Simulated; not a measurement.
Consider Ru in the hcp (Mg type) structure (space group P6_3/mmc, No. 194; a = 2.722 Å, c = 4.294 Å; relaxed with 0.1 eV smearing). Axes: x lies along a and z along c of the hexagonal cell.

All numbers come from PBE, PAW, 420 eV (spin-orbit coupling left out), earlier PAW set.

One thing is altered: the cell is compressed by 5.91 % along y with no lateral relaxation; the atoms relax in the strained cell.

Problem. Estimate the effect on the energy relative to the base, stress and largest internal atomic displacement.

Solution. The energy increases by 100 meV/atom; the stress (xx, yy, zz, yz, xz, xy; compression positive) amounts to (14.3, 42.4, 11.6, 0.0, 0.0, 0.0) GPa; the largest internal atomic displacement amounts to 0.013 Å.

Stability against distortions was not tested. The final runs are not spin-polarised.
